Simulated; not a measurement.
Output of an unnamed-code run (abridged):

```
WARN dft: RAYON_NUM_THREADS=1 ignored (pool sized by the plan → 1); use --threads N
Pseudopotentials: kind: paw
Pseudopotential: Ag, paw, valence charge 19
Pseudopotential: S, paw, valence charge 6
Crystal: 3 atoms, lattice volume = 60.066 Å³
Basis set: ecut = 420 eV, 1211 PW (Γ), exchange–correlation on 60×60×60 points (8 copies of the dense FFT grid, shifted against one another)
Bands: 27, of which v1, the nominal top of the filled ones, is band 22 counted from 1 (21 counted from 0)
Symmetry: 8 space group operations
Space group: I4mm (ITA 107), of the structure as read, at distance tolerance 3.9e-5 Å
k-points: 75 of 729 (time reversal used)
PAW frozen core: Ag, regenerated for the run's functional, and the local potential with it
PAW frozen core: S, regenerated for the run's functional, and the local potential with it
Initial density: superposition of atomic densities (neutral atoms: chi_scale 0, normalization atom), corrected by the library's trained network
Initial wavefunctions: pseudopotential atomic-orbital guess
Eigensolver: davidson
Functional: x = pbesol(κ = 0.804, μ = 0.12345679012345678), c = pbesol(β = 0.046)
SCF iter   1: F=—  HF=-15929.278201 eV  |F-HF|=—  |Δ(HF+E_count)|=         —  Δρ=8.58e-3  dr2=5.52e-2  ethr=1.77e-3  ⟨swp⟩=5.0  Hψ=7602  notcnv=0
all-band conjugate gradients solve this SCF's bands
preconditioner: auto → Kerker (q_TF=auto, 2.590 Å⁻¹)
SCF iter   2: F=—  HF=-15929.265099 eV  |F-HF|=—  |Δ(HF+E_count)|=   1.31e-2  Δρ=3.47e-3  dr2=1.17e-2  ethr=1.26e-4  ⟨swp⟩=2.0  Hψ=3644  notcnv=0
SCF iter   3: F=—  HF=-15929.261946 eV  |F-HF|=—  |Δ(HF+E_count)|=   3.15e-3  Δρ=8.79e-4  dr2=7.77e-4  ethr=2.66e-5  ⟨swp⟩=2.0  Hψ=2900  notcnv=0
SCF iter   4: F=—  HF=-15929.261796 eV  |F-HF|=—  |Δ(HF+E_count)|=   1.50e-4  Δρ=3.50e-4  dr2=1.28e-4  ethr=1.77e-6  ⟨swp⟩=1.9  Hψ=2730  notcnv=0
SCF iter   5: F=—  HF=-15929.261825 eV  |F-HF|=—  |Δ(HF+E_count)|=   2.90e-5  Δρ=1.29e-4  dr2=1.83e-5  ethr=2.91e-7  ⟨swp⟩=1.9  Hψ=2277  notcnv=0
SCF iter   6: F=—  HF=-15929.261843 eV  |F-HF|=—  |Δ(HF+E_count)|=   1.86e-5  Δρ=3.71e-5  dr2=9.25e-7  ethr=4.17e-8  ⟨swp⟩=2.0  Hψ=2917  notcnv=0
SCF iter   7: F=-15929.261844 eV  HF=-15929.261844 eV  |F-HF|=1.92e-8  |Δ(HF+E_count)|=   1.15e-6  Δρ=8.80e-6  dr2=3.27e-8  ethr=2.27e-10  ⟨swp⟩=3.2  Hψ=7843  notcnv=0
SCF 1 converged in 7 iterations: F = -15929.261844 eV  dr2 = 3.27e-8
SCF converged after 7 iterations
Free energy (F): -15929.261844 eV
Harris-Foulkes:  -15929.261844 eV  (|F-HF|=1.92e-8)
Internal energy: -15929.252677 eV  (E = F + TS)
E sigma→0 (E₀):  -15929.257261 eV
Entropy (-TS):   -0.009167 eV (-3.056 meV/atom)
Fermi energy:    11.304712 eV
--- Per-component energies (eV) ---
  E_band       = -645.354845
  E_kinetic    = 1159.973861
  E_local      = -5804.322290  (includes V_loc(G=0)·N_el)
  E_nonlocal   = 198.175409
  E_hartree    = 2592.872680
  E_xc         = -460.366822
  E_vxc        = -551.971284  (∫ρ·V_xc dr)
  E_paw        = -8256.968765  (= ΣΔE_a)
  E_vpaw       = -832.947626  (= ΣTr[D̂ρ^β])
  E_aug_tail   = 0.000586  (compensation charges beyond the density's cutoff)
  E_ewald      = -5359.324764
  E_core_change = 0.707427  (= ΣΔE_core)
  E_smearing   = -0.009167  (= −TS)
  E_closure    = -0.000000  (closes the sum)
  Σ components = -15929.261844   (vs F -15929.261844, Δ=0.00e0)
--- Forces (eV/Å), atoms counted from 1 ---
  atom   1  Ag     0.00000000    -0.00000000    -0.01419423
  atom   2  Ag    -0.00000000     0.00000000    -0.01419423
  atom   3  S      0.00000000     0.00000000     0.02838762
  max |Σ_I F_I| component: 8.34e-7 eV/Å
--- Stress (GPa, compression-positive) ---
       -4.255453       0.000000       0.000000
        0.000000      -4.255453       0.000000
        0.000000       0.000000      -4.310718
  P = ⅓ Tr σ = -4.2739 GPa (-42.739 kbar)
  The stress holds the Pulay correction. Without it, at fixed plane waves, as pw.x and ABINIT print it: P = -4.3048 GPa
--- Band table (eV; the first three rows and the last of 75) ---
  k-point 0: bands = ["-79.8774", "-79.8717", "-43.4229", "-43.4229", "-43.4221", "-43.3922", "-43.3922", "-43.3919", "-2.0834", "5.5494", "5.5519", "5.5519", "6.5011", "6.5058", "8.1206", "8.1218", "8.1218", "8.6847", "8.6851", "9.8899", "11.2103", [...]
  k-point 1: bands = ["-79.8773", "-79.8719", "-43.4220", "-43.4220", "-43.4212", "-43.3932", "-43.3932", "-43.3928", "-2.0400", "5.5309", "5.5943", "5.5953", "6.5550", "6.5594", "8.0504", "8.0776", "8.0778", "8.5907", "8.5913", "9.7679", "11.1201", [...]
  k-point 2: bands = ["-79.8768", "-79.8724", "-43.4196", "-43.4194", "-43.4186", "-43.3959", "-43.3958", "-43.3955", "-1.9278", "5.5198", "5.7156", "5.7159", "6.7132", "6.7168", "7.8719", "7.9462", "7.9466", "8.3398", "8.3406", "9.3119", "10.9541", [...]
  k-point 74: bands = ["-79.8754", "-79.8737", "-43.4285", "-43.4251", "-43.4251", "-43.3905", "-43.3904", "-43.3865", "-1.5786", "5.1629", "6.4807", "6.5498", "6.7806", "6.9343", "7.2523", "7.6402", "7.6511", "8.1694", "8.4157", "8.6588", "9.1693", [...]
```

The structure:

```
CELL_PARAMETERS angstrom
      0.00000     3.10837     3.10837
      3.10837     0.00000     3.10837
      3.10837     3.10837     0.00000
ATOMIC_POSITIONS crystal
  Ag 0.75000 0.75000 0.75000
  Ag 0.25000 0.25000 0.25000
  S  0.00804 0.00804 0.99196
```

Task: Write an input that gives this output.

Result: Other spellings and defaults could give the same log, and not every line can be read from it. The input that was run (DFT, PBEsol, plane waves, default PAW files made with PBE):

Unnamed-code input:
```yaml
# Ag2S
crystal:
  lattice:
    - [0.000000, 3.108370, 3.108370]
    - [3.108370, 0.000000, 3.108370]
    - [3.108370, 3.108370, 0.000000]
  atoms:
    - { symbol: Ag, position: [0.750000, 0.750000, 0.750000] }
    - { symbol: Ag, position: [0.250000, 0.250000, 0.250000] }
    - { symbol: S, position: [0.008043, 0.008043, -0.008043] }
basis:
  ecutwfc: 420.0
kpoints:
  mp_grid: { grid: [9, 9, 9] }
hamiltonian:
  xc: pbesol
  pseudopotentials: { kind: paw }
scf:
  occupations: { method: fermi_dirac, width: 0.1 }
output:
  forces: true
  eigenvalues: true
  stress: true
```

The starting cell comes from a database of computed structures (which also holds hypothetical and non-ambient phases and stackings), without a prior relaxation at this level. Its lattice was rescaled by up to half a per cent. One atom was moved a little off its site on purpose. With a pressure of about -4 GPa the cell is away from its equilibrium volume at this level. The unnamed code's pressure includes its estimate of the finite-basis (Pulay) stress. The run gives no clean gap (levels at the Fermi energy touch, overlap or are partly filled at this smearing), which alone does not show that the compound is a metal.

The unnamed code is a quantum-chemistry and plane-wave program.
